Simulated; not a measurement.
**Enthalpy of formation of TiB2 (model structure, started from the Al2Cu type, P4/mmm, No. 123, 6 atoms in the cell) at several levels of theory**

No measured value is used here.

```csv
level (code),value (eV/atom)
PBE,0.118
PBEsol,0.088
PBE-D3(BJ),0.101
```

PBE, PBEsol, PBE-D3(BJ): an element's reference phase differs from the standard state of thermochemical tables. Each level is taken at its own relaxed cell. The program's density-functional and Hartree–Fock values are scalar-relativistic unless marked +SOC, with PAW data made under PBE.

A model structure was made by putting elements into a prototype or built by hand; it is no filed structure, need not be a known phase, and can be a saddle point held by its symmetry.

The program is a code for electronic structure.
